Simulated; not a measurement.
```
CELL_PARAMETERS angstrom
      3.31439     0.00000     0.00000
     -1.65720     2.87035     0.00000
      0.00000     0.00000    19.20147
ATOMIC_POSITIONS crystal
  W  0.66667 0.33333 0.50000
  Se 0.33333 0.66667 0.41350
  Se 0.33333 0.66667 0.58650
```

These are r2SCAN, rigid bands (plane waves, PAW, scalar-relativistic) values and carry that method's errors. Condition of this run: functional r2SCAN. Cell: cell and atoms relaxed with r2SCAN.

Question: What conductivity effective mass do dilute electrons have at 300 K?

Answer: 0.35 mₑ.

Question: And the band gap?

Answer: 1.64 eV at this level; semilocal functionals usually fall short of the measured gap.

Rigid bands, one relaxation time for all states, no polarons. Spin-orbit coupling is left out; in this monolayer it splits the top of the valence band at K, which changes the hole mass and lowers the gap by about half of the splitting.
